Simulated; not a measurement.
Start from Mg2Sn (space group Fm-3m, No. 225; a = 6.8176 Å; relaxed with 0.1 eV smearing). Axes: x, y, z lie along the cube axes.

All numbers come from PBE, PAW, 420 eV (no SOC), earlier PAW set.

For the base:

```
Quantity           Result
---------------  --------
Volume per atom  26.41 Å³
```

It is then changed as follows: biaxial strain +3.27 %, plane normal [111], relaxed out of plane (Cartesian); in-plane vectors clamped, the third vector and the atoms free.

### Question
Estimate the effect on the volume per atom and energy relative to the base.

### Answer
The volume per atom increases by 1.29 Å³ to 27.70 Å³; the energy increases by 14 meV/atom.

Whether these cells are dynamically stable was not tested.
